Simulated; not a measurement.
A self-consistent single point of RbCrSe2 (R3m, 4 atoms in the cell) with the unnamed code.

Computed with PBEsol, PAW files made with PBE (plane waves; the unnamed code).

The change in words: lattice scaled by 0.98. Reference geometry:
```yaml
crystal:
  lattice:
    - [1.92733, 1.11274, 7.74430]
    - [-1.92733, 1.11274, 7.74430]
    - [0.00000, -2.22549, 7.74430]
  atoms:
    - { symbol: Rb, position: [0.16592, 0.16592, 0.16592] }
    - { symbol: Cr, position: [0.99775, 0.99775, 0.99775], spin: 3.0 }
    - { symbol: Se, position: [0.38859, 0.38859, 0.38859] }
    - { symbol: Se, position: [0.60744, 0.60744, 0.60744] }
```
(The spins are starting values, not results.)

Reference input (self-consistent single point, DFT, PBEsol, plane waves, PAW files made with PBE): kpoints.mp_grid.grid = 4 4 4; hamiltonian.xc = pbesol; hamiltonian.pseudopotentials = {kind: paw} (the program's default PAW files); magnetization.spin_polarized = true; scf.occupations.method = fermi_dirac; scf.occupations.width = 0.01 eV. This run's input differs from it in these lines:

```diff
@@ -2,5 +2,5 @@
   lattice:
-    - [1.927330, 1.112744, 7.744303]
-    - [-1.927330, 1.112744, 7.744303]
-    - [0.000000, -2.225489, 7.744303]
+    - [1.888783, 1.090489, 7.589417]
+    - [-1.888783, 1.090489, 7.589417]
+    - [0.000000, -2.180979, 7.589417]
   atoms:
```

The program printed (abridged):

```
SCF iter   1: F=—  HF=-17419.690801 eV  |F-HF|=—  |Δ(HF+E_count)|=         —  Δρ=3.96e-2 (↑3.96e-2 ↓3.51e-2)  dr2=1.66e1  dr2_m=1.05e-1  M=2.812 μB ∫|m|=3.136 μB  β_m=0.30  ethr=3.10e-3  ⟨swp⟩=7.2  Hψ=3839  notcnv=0
Mixer restart at iter 1: flushing history
all-band conjugate gradients solve this SCF's bands
preconditioner: auto → Kerker (q_TF=auto, 2.496 Å⁻¹)
spin=Collinear: Kerker preconditioning applied to the charge; magnetization (m = ρ↑ − ρ↓) channel mixes plain (no charge-response kernel on spin).
   [... lines left out ...]
SCF iter  12: F=—  HF=-17417.623341 eV  |F-HF|=—  |Δ(HF+E_count)|=   2.59e-7  Δρ=3.48e-6 (↑3.48e-6 ↓1.91e-6)  dr2=3.41e-8  dr2_m=6.92e-10  M=3.000 μB ∫|m|=3.487 μB  β_m=0.97  ethr=1.02e-9  ⟨swp⟩=2.0  Hψ=1134  notcnv=0  defer=53
SCF iter  13: F=-17417.623341 eV  HF=-17417.623341 eV  |F-HF|=5.82e-10  |Δ(HF+E_count)|=   1.20e-8  Δρ=6.70e-7 (↑6.70e-7 ↓5.49e-7)  dr2=2.07e-9  dr2_m=6.72e-12  M=3.000 μB ∫|m|=3.487 μB  ethr=6.21e-11  ⟨swp⟩=9.1  Hψ=3646  notcnv=0
SCF 1 converged in 13 iterations: F = -17417.623341 eV  dr2 = 2.07e-9
Magnetization: 3.0000 μB (29.0000 up, 26.0000 down)
Absolute magnetization: 3.4826 μB (∫|ρ↑−ρ↓|, with the PAW one-centre terms)
Spin contamination: 0.0894 ħ² per cell (⟨S²⟩ above its minimum at these occupations)
Per-site moments (μB) at R_I (Å): [(-0.002073395154615272, 1.3571477696085885), (2.8421816800271773, 1.0467421983971454), (-0.0796165957518825, 1.0493533838441682), (-0.07572726599467067, 1.0467421983971454)]
Free energy (F): -17417.623341 eV
Internal energy: -17417.623341 eV  (E = F + TS)
E sigma→0 (E₀):  -17417.623341 eV
Fermi energy:    9.316371 eV
--- Forces (eV/Å), atoms counted from 1 ---
  atom   1  Rb     0.00000000    -0.00000000     0.02268188
  atom   2  Cr     0.00000000     0.00000000    -0.02332987
  atom   3  Se     0.00000000     0.00000000    -0.01353126
  atom   4  Se     0.00000000    -0.00000000     0.01419686
--- Stress (GPa, compression-positive) ---
        1.171540       0.000000       0.000000
        0.000000       1.171540       0.000000
        0.000000       0.000000       0.414620
  P = ⅓ Tr σ = 0.9192 GPa (9.192 kbar)
  The stress holds the Pulay correction. Without it, at fixed plane waves, as pw.x and ABINIT print it: P = 0.9038 GPa
```

The run converged in 13 iterations. Against the reference run the free energy goes down by 7.5 meV/atom, the pressure goes from -2.38 to 0.92 GPa, the largest force goes from 0.304 to 0.023 eV/Å, the gap on the mesh goes from 0.990 to 1.116 eV and the size of the net moment stays at 0.75 μB/atom.

The starting cell comes from a database of computed structures (which also holds hypothetical and non-ambient phases and stackings), without a prior relaxation at this level. For this run, on top of that: lattice scaled by 0.98. With one magnetic atom in the cell only a parallel order is possible. The unnamed code's pressure includes its estimate of the finite-basis (Pulay) stress.

Keys are those of the unnamed code.
